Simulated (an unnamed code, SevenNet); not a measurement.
For NbO2 (I4₁/a, No. 88), the machine-learned potential SevenNet-l3i5 (trained on PBE and PBE+U data) gives:

```
Item                    Value
-------------------  --------
lattice parameter a  13.892 Å
c axis length         6.090 Å
```

### Question
What does PBEsol (plane waves, PAW; the unnamed code) give for the same quantities?

### Answer

- lattice constant a: 13.630 Å (drops by 1.9 %)
- lattice parameter c: 5.993 Å (drops by 1.6 %)

Changes are worked out from the printed values.

Unless a cell is named, each level is at its own relaxed cell.

The crystal itself was run without spin with PBEsol; a magnetic state was not tried in these runs.

Caveats: the relaxation could not lower the start's symmetry, so the cell can be a saddle point above a distorted one (SevenNet-l3i5, PBEsol). The unnamed code's density-functional and Hartree–Fock values are scalar-relativistic unless marked +SOC, with PAW data made under PBE.
